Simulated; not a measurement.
A periodic model of liquid or glassy (it is in mid-quench) W16Si32: The frame is taken from the quench, at a set temperature of 1885 K (mean kinetic temperature of the ramp that ends there 1868 K), run with the CHGNet potential and a short-range wall. The volume is set by the preparation, not predicted. It is a model cell: composition and starting density were chosen by hand, and all elements were melted together. Levels lie close to the Fermi energy in this frame, and no moments were tried. The stretch lasted under a few ps.

```xyz
48
Lattice="8.9762 0.0000 0.0000 0.0000 8.9762 0.0000 0.0000 0.0000 8.9762" Properties=species:S:1:pos:R:3 pbc="T T T"
W      6.0950     1.5081     5.5478
W      2.1584     7.4945     6.2839
W      4.9686     5.9682     2.3761
W      0.6013     1.9750     0.1457
W      2.1248     2.0020     2.3656
W      0.3936     6.1518     0.8880
W      7.6531     8.7663     0.2370
W      5.5334     8.3501     3.8386
W      6.1188     2.3022     0.6923
W      0.2849     0.6345     6.7180
W      8.3096     4.1675     8.1277
W      0.5132     4.8974     5.7339
W      1.9750     8.3198     8.9481
W      6.4465     3.7051     3.4845
W      4.3469     4.5970     0.0455
W      0.6590     6.8206     3.9588
Si     8.1923     8.4852     4.8298
Si     2.4543     5.8926     1.9994
Si     4.8598     0.2759     0.1279
Si     6.8834     1.3476     2.8423
Si     7.6346     7.3562     2.4954
Si     6.9470     8.5144     6.8107
Si     8.7364     7.0144     7.5297
Si     2.9583     0.7790     6.9775
Si     4.3016     3.4416     2.2230
Si     1.4464     2.9336     7.0159
Si     4.6185     3.4732     5.0413
Si     8.4053     2.3417     5.2604
Si     1.6210     4.4024     3.7434
Si     6.0938     6.6392     0.0621
Si     4.4616     8.0480     5.9693
Si     3.9664     1.2511     4.0486
Si     7.2938     1.8950     7.8138
Si     3.6486     8.6517     2.0211
Si     1.4413     3.9546     0.8536
Si     2.9259     4.7952     6.0684
Si     1.8979     5.6536     8.0854
Si     0.8212     8.7603     2.0480
Si     3.2894     7.0837     3.7089
Si     6.9448     6.1927     4.4624
Si     6.9853     4.5050     6.0116
Si     8.5525     3.1693     2.1976
Si     3.9644     7.0259     8.3980
Si     7.0303     4.6981     1.2576
Si     1.6218     1.5529     4.7756
Si     4.8911     2.7410     7.4324
Si     4.8540     5.9582     5.1077
Si     3.3627     1.9747     0.1121
```

Calculation: PBE, scalar-relativistic without spin-orbit coupling (plane waves to 420 eV, PAW). Sampling: one k-point at (1/4, 1/4, 1/4); Fermi-Dirac width 0.1 eV; no spin polarisation. One k-point is coarse where levels lie close to the Fermi energy, as here: forces can move by some tenths of an eV/Å on a denser mesh.

Q: What static pressure (without the ions' kinetic part) does the frame have on this sampling and cutoff?

A: 7.32 GPa

Q: Give the DFT forces beside those of the CHGNet potential, and the mean absolute difference of the components.

A: 
```csv
atom,Fx,Fy,Fz,Fx CHGNet,Fy CHGNet,Fz CHGNet
W1,-0.75,0.50,-1.55,0.10,-0.23,-0.77
W2,-1.97,-1.49,-0.87,-1.35,-1.98,-0.99
W3,1.51,-0.98,0.59,1.74,-0.04,-0.14
W4,-1.75,-2.96,-0.44,-1.62,-4.88,0.09
W5,-0.36,0.23,1.46,0.30,-0.01,0.96
W6,-2.50,1.90,1.97,-4.82,2.53,2.09
W7,0.25,-0.23,0.75,0.24,-0.95,0.87
W8,1.69,0.04,-1.69,1.76,-0.81,-1.24
W9,0.20,1.52,2.49,-0.64,2.41,3.89
W10,0.87,-2.16,0.86,1.20,-1.71,1.38
W11,0.15,1.30,0.80,0.24,1.15,0.63
W12,-0.54,0.90,2.47,-1.86,1.14,2.58
W13,-0.95,0.40,-0.27,-0.18,1.25,-0.64
W14,0.68,0.22,0.40,1.14,0.60,1.23
W15,-0.88,0.03,-0.87,-0.83,0.35,-0.99
W16,1.34,-0.50,-2.42,2.03,-0.74,-2.23
Si17,-0.96,0.62,-0.63,-1.63,1.11,-0.99
Si18,0.72,0.00,-0.69,1.36,-0.75,-0.18
Si19,1.64,-2.48,-0.37,1.46,-1.88,-0.37
Si20,-0.41,-1.58,0.36,0.31,-1.49,0.87
Si21,-0.93,0.03,-1.56,-0.43,0.67,-1.56
Si22,-1.21,-1.11,1.23,-1.63,-0.80,0.63
Si23,0.70,0.01,-0.13,0.95,-0.42,-0.25
Si24,0.23,0.93,-0.45,-0.53,0.60,-0.02
Si25,-0.50,-0.48,0.60,-1.01,-0.60,0.79
Si26,0.01,0.18,-0.14,0.26,0.49,-0.68
Si27,-0.98,-0.65,0.06,-0.97,-0.40,0.47
Si28,-0.49,2.73,-1.07,-0.65,2.84,-1.26
Si29,0.62,-2.17,-1.79,0.84,-1.94,-2.73
Si30,1.37,0.44,0.46,1.47,-0.05,0.45
Si31,1.25,1.76,1.54,1.37,1.83,1.63
Si32,-0.59,0.41,-0.27,-0.67,1.04,-0.18
Si33,1.03,-0.61,-3.19,2.08,-0.99,-4.02
Si34,-0.06,0.87,0.07,-0.26,0.63,0.15
Si35,2.18,2.08,0.12,2.35,2.24,0.45
Si36,0.83,-0.54,0.35,0.64,-0.20,0.09
Si37,1.12,0.05,-0.79,1.01,-0.35,-1.29
Si38,-0.86,-0.27,1.15,-1.45,-0.30,0.70
Si39,-2.00,1.33,2.52,-2.11,1.20,2.75
Si40,2.96,0.29,-1.32,2.58,0.21,-1.21
Si41,-0.88,-1.13,0.63,-0.36,-1.33,0.40
Si42,0.77,-0.70,1.05,0.90,-1.13,0.54
Si43,-0.68,0.27,-1.19,-0.59,0.08,-1.09
Si44,-1.16,1.17,-0.26,-1.09,1.40,-0.90
Si45,0.71,-0.66,-0.35,0.56,-0.26,0.15
Si46,0.49,-0.05,-0.79,0.21,0.19,-0.96
Si47,-0.59,-1.05,0.28,-1.14,-1.06,0.04
Si48,-1.31,1.57,0.87,-1.27,1.32,0.85
```
(forces in eV/Å)
Mean absolute difference 0.393 eV/Å against an r.m.s. DFT component of 1.19 eV/Å.
